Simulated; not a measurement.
# NbSi2: pressure series

Consider NbSi2 (space group P6_422, No. 181; a = 4.8104 Å, c = 6.6183 Å).

Cell and atoms are relaxed at each pressure.

Calculations: plane-wave PAW DFT at the PBE level (unnamed code 420 eV), spin-orbit coupling left out, earlier PAW set.

```
case              c/a ratio  volume per atom
----------------  ---------  ---------------
base                  1.376         14.74 Å³
pressure −2 GPa       1.374         14.91 Å³
pressure −1 GPa       1.375         14.82 Å³
pressure 3 GPa        1.378         14.49 Å³
pressure 7 GPa        1.381         14.20 Å³
pressure 15 GPa           ?                ?
pressure 30 GPa       1.391         12.94 Å³
pressure 50 GPa       1.397         12.17 Å³
pressure 75 GPa       1.402         11.45 Å³
pressure 100 GPa      1.405         10.88 Å³
```

Q: Fill in the withheld entries from the trend.

A: 
- pressure 15 GPa, c/a ratio: 1.385
- pressure 15 GPa, volume per atom: 13.69 Å³

Load acts through the strain it causes; cell and atoms are relaxed under it. No phonon test of stability was made. No other phases were tried under pressure. The final runs are not spin-polarised. An odd electron count without spin: NbSi2.
